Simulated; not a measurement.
Start from BeTe in the zinc blende structure (space group F-43m, No. 216; a = 5.664 Å). Axes: x, y, z lie along the cube axes.

(Cell as relaxed with PBE.)

Levels (PAW): PBE (420 eV, no spin-orbit coupling); PBEsol (420 eV, no SOC).

Each level relaxes its own structure.

```
base                      PBE    PBEsol
-------------------  --------  --------
volume per atom      22.71 Å³  22.00 Å³
lattice parameter a   5.664 Å   5.604 Å
band gap              2.03 eV   1.84 eV
```

Modification: strain tensor (xx, yy, zz, yz, xz, xy) = (−1.33, −0.99, −0.34, +0.82, +0.27, +1.22) %, atoms relaxed at fixed cell.

| quantity | PBE | PBEsol |
|---|---|---|
| valence-band top at Γ (three highest levels, from the VBM) | 0.00, -0.12, -0.26 eV | … |
| smallest direct gap | 3.26 eV | … |
| valley order (the lowest conduction-band minima on the path, energy above the VBM, named in the base's zone) | X along [100] 1.79 eV; X along [010] 1.83 eV; X along [001] 1.84 eV; L along [1-11] 2.84 eV | … |

**Question.** What does PBEsol give?

**Answer.** 
- valence-band top at Γ (three highest levels, from the VBM), PBEsol: 0.00, -0.13, -0.28 eV
- smallest direct gap, PBEsol: 3.23 eV
- valley order (the lowest conduction-band minima on the path, energy above the VBM, named in the base's zone), PBEsol: X along [100] 1.58 eV; X along [010] 1.62 eV; X along [001] 1.63 eV; L along [1-11] 2.87 eV

PBE's smallest direct gap lies 0.03 eV above PBEsol's; both order the valleys alike. Neither level is exact; PBEsol is the comparison here, not a measurement.

Spin-orbit coupling, missing from the scalar runs, can matter with Te. No phonon test of stability was made.
